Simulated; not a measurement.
## Unnamed-code run on CaCd₂Sb₂ (P-3m1, 5 atoms in the cell): self-consistent single point

Computed with LDA (PW92), default PAW files made with PBE (plane waves; the unnamed code).

The input file:

Unnamed-code input:
```yaml
crystal:
  lattice:
    - [4.689247, 0.000000, 0.000000]
    - [-2.344624, 4.061007, 0.000000]
    - [0.000000, 0.000000, 8.112511]
  atoms:
    - { symbol: Ca, position_ang: [0.000000, 0.000000, 0.000000] }
    - { symbol: Cd, position_ang: [-0.000003, 2.707339, 5.110882] }
    - { symbol: Cd, position_ang: [2.344626, 1.353668, 3.001629] }
    - { symbol: Sb, position_ang: [-0.000003, 2.707339, 2.109253] }
    - { symbol: Sb, position_ang: [2.344626, 1.353668, 6.003258] }
basis:
  ecutwfc: 420.0 eV
kpoints:
  mp_grid: { grid: [6, 6, 3] }
hamiltonian:
  xc: lda
  pseudopotentials: { kind: paw }
scf:
  occupations: { method: fermi_dirac, width: 0.1 eV }
output:
  forces: true
  eigenvalues: true
  stress: true
```

Output, abridged:

```
WARN the atoms were moved onto the symmetric positions of the space group found under crystal.symmetry.tolerance 1.0e-5 (fractional …
WARN dft: RAYON_NUM_THREADS=1 ignored (pool sized by the plan → 1); use --threads N
Pseudopotentials: kind: paw
Pseudopotential: Ca, paw, valence charge 10
Pseudopotential: Cd, paw, valence charge 20
Pseudopotential: Sb, paw, valence charge 15
Crystal: 5 atoms, lattice volume = 154.487 Å³
Basis set: ecut = 420 eV, 3021 PW (Γ)
Bands: 48, of which v1, the nominal top of the filled ones, is band 40 counted from 1 (39 counted from 0)
Symmetry: 12 space group operations
Space group: P-3m1 (ITA 164), of the structure as read, at distance tolerance 5.4e-5 Å
k-points: 17 of 108
PAW frozen core: Ca, regenerated for the run's functional, and the local potential with it
PAW frozen core: Cd, regenerated for the run's functional, and the local potential with it
PAW frozen core: Sb, regenerated for the run's functional, and the local potential with it
Initial density: superposition of atomic densities (neutral atoms: chi_scale 0, normalization atom), corrected by the library's trained network
Initial wavefunctions: pseudopotential atomic-orbital guess
Eigensolver: davidson
Functional: x = slater, c = lda
SCF iter   1: F=—  HF=-30681.955986 eV  |F-HF|=—  |Δ(HF+E_count)|=         —  Δρ=7.24e-3  dr2=6.03e-2  ethr=1.77e-3  ⟨swp⟩=9.8  Hψ=3628  notcnv=0
all-band conjugate gradients solve this SCF's bands
preconditioner: auto → Kerker (q_TF=auto, 2.445 Å⁻¹)
SCF iter   2: F=—  HF=-30681.945059 eV  |F-HF|=—  |Δ(HF+E_count)|=   1.09e-2  Δρ=3.25e-3  dr2=1.68e-2  ethr=7.53e-5  ⟨swp⟩=2.5  Hψ=1438  notcnv=0
SCF iter   3: F=—  HF=-30681.942043 eV  |F-HF|=—  |Δ(HF+E_count)|=   3.02e-3  Δρ=9.19e-4  dr2=3.65e-3  ethr=2.11e-5  ⟨swp⟩=2.5  Hψ=1297  notcnv=0
SCF iter   4: F=—  HF=-30681.941525 eV  |F-HF|=—  |Δ(HF+E_count)|=   5.18e-4  Δρ=2.81e-4  dr2=5.51e-4  ethr=4.56e-6  ⟨swp⟩=2.0  Hψ=904  notcnv=0
SCF iter   5: F=—  HF=-30681.941451 eV  |F-HF|=—  |Δ(HF+E_count)|=   7.42e-5  Δρ=1.50e-4  dr2=1.24e-4  ethr=6.89e-7  ⟨swp⟩=2.0  Hψ=918  notcnv=0
SCF iter   6: F=—  HF=-30681.941441 eV  |F-HF|=—  |Δ(HF+E_count)|=   1.05e-5  Δρ=6.58e-5  dr2=2.20e-5  ethr=1.55e-7  ⟨swp⟩=2.1  Hψ=1316  notcnv=0
SCF iter   7: F=—  HF=-30681.941436 eV  |F-HF|=—  |Δ(HF+E_count)|=   4.96e-6  Δρ=2.24e-5  dr2=2.05e-6  ethr=2.75e-8  ⟨swp⟩=2.0  Hψ=1143  notcnv=0
SCF iter   8: F=—  HF=-30681.941435 eV  |F-HF|=—  |Δ(HF+E_count)|=   1.34e-7  Δρ=8.37e-6  dr2=4.23e-7  ethr=2.56e-9  ⟨swp⟩=2.9  Hψ=1486  notcnv=0
SCF iter   9: F=-30681.941435 eV  HF=-30681.941435 eV  |F-HF|=1.53e-8  |Δ(HF+E_count)|=   4.62e-8  Δρ=3.73e-6  dr2=2.95e-8  ethr=1.25e-10  ⟨swp⟩=7.4  Hψ=3223  notcnv=0
SCF 1 converged in 9 iterations: F = -30681.941435 eV  dr2 = 2.95e-8
SCF converged after 9 iterations
Free energy (F): -30681.941435 eV
Harris-Foulkes:  -30681.941435 eV  (|F-HF|=1.53e-8)
Internal energy: -30681.929617 eV  (E = F + TS)
E sigma→0 (E₀):  -30681.935526 eV
Entropy (-TS):   -0.011818 eV (-2.364 meV/atom)
Fermi energy:    8.675249 eV
--- Per-component energies (eV) ---
  E_band       = -1520.592883
  E_kinetic    = 1702.422399
  E_local      = -12794.362765  (includes V_loc(G=0)·N_el)
  E_nonlocal   = 881.333043
  E_hartree    = 5819.327375
  E_xc         = -760.926857
  E_vxc        = -806.159220  (∫ρ·V_xc dr)
  E_paw        = -17565.633239  (= ΣΔE_a)
  E_vpaw       = -2142.488231  (= ΣTr[D̂ρ^β])
  E_aug_tail   = 0.000011  (compensation charges beyond the density's cutoff)
  E_ewald      = -7967.023535
  E_core_change = 2.933950  (= ΣΔE_core)
  E_smearing   = -0.011818  (= −TS)
  E_closure    = 0.000000  (closes the sum)
  Σ components = -30681.941435   (vs F -30681.941435, Δ=0.00e0)
--- Forces (eV/Å), atoms counted from 1 ---
  atom   1  Ca     0.00000000    -0.00000000     0.00000000
  atom   2  Cd    -0.00000000     0.00000000     0.00997309
  atom   3  Cd     0.00000000    -0.00000000    -0.00997309
  atom   4  Sb    -0.00000000     0.00000000    -0.42724833
  atom   5  Sb     0.00000000    -0.00000000     0.42724833
  max |Σ_I F_I| component: 5.55e-17 eV/Å
--- Stress (GPa, compression-positive) ---
       -3.476966       0.000000      -0.000000
        0.000000      -3.476966       0.000000
       -0.000000       0.000000      -5.435241
  P = ⅓ Tr σ = -4.1297 GPa (-41.297 kbar)
  The stress holds the Pulay correction. Without it, at fixed plane waves, as pw.x and ABINIT print it: P = -4.1515 GPa
--- Band table (eV; the first three rows and the last of 17) ---
  k-point 0: bands = ["-94.0386", "-94.0383", "-55.1762", "-55.1762", "-55.1753", "-55.1741", "-55.1741", "-55.1727", "-33.2128", "-19.7951", "-19.7951", "-19.7951", "-19.7951", "-19.7814", "-19.7813", "-19.7752", "-19.7752", "-19.7748", "-19.7748", [...]
  k-point 1: bands = ["-94.0386", "-94.0383", "-55.1762", "-55.1762", "-55.1753", "-55.1741", "-55.1741", "-55.1727", "-33.2128", "-19.7953", "-19.7953", "-19.7948", "-19.7948", "-19.7814", "-19.7812", "-19.7751", "-19.7751", "-19.7749", "-19.7749", [...]
  k-point 2: bands = ["-94.0385", "-94.0383", "-55.1762", "-55.1762", "-55.1755", "-55.1741", "-55.1739", "-55.1727", "-33.2127", "-19.7954", "-19.7951", "-19.7950", "-19.7947", "-19.7812", "-19.7811", "-19.7753", "-19.7751", "-19.7748", "-19.7746", [...]
  k-point 16: bands = ["-94.0384", "-94.0384", "-55.1764", "-55.1761", "-55.1761", "-55.1739", "-55.1730", "-55.1730", "-33.2121", "-19.7952", "-19.7950", "-19.7950", "-19.7946", "-19.7805", "-19.7805", "-19.7751", "-19.7749", "-19.7749", [...]
```

The run converged in 9 iterations.

The starting cell was generated: these elements placed on a structure prototype, without a prior relaxation; it need not be a known phase or ordering of this composition. Spin-orbit coupling is off. With a pressure of about -4 GPa the cell is away from its equilibrium volume at this level. The unnamed code's pressure includes its estimate of the finite-basis (Pulay) stress. The run gives no clean gap (levels at the Fermi energy touch, overlap or are partly filled at this smearing), which alone does not show that the compound is a metal.
